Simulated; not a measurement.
Consider CdS in the zinc blende structure (space group F-43m, No. 216).

```xyz
2
Lattice="0.0000 2.9633 2.9633 2.9633 0.0000 2.9633 2.9633 2.9633 0.0000" Properties=species:S:1:pos:R:3 pbc="T T T"
S      4.4450     4.4450     4.4450
Cd     0.0000     0.0000     0.0000
```

Cartesian axes are those of the cell as printed.

Computed with PBE (PAW, no spin-orbit coupling).

For the base:

```
Property   Result
--------  -------
Band gap  1.04 eV
```

Modification: biaxial strain +2.39 %, plane normal [110], relaxed out of plane (Cartesian); in-plane vectors clamped, the third vector and the atoms free.

Task: Estimate the effect on the band gap and out-of-plane strain.

Result: The band gap drops by 0.18 eV (1.04 eV → 0.86 eV); the out-of-plane strain is -2.12 %.

A biaxial case was relaxed in a doubled cell and then solved in the primitive one. Whether these cells are dynamically stable was not tested.
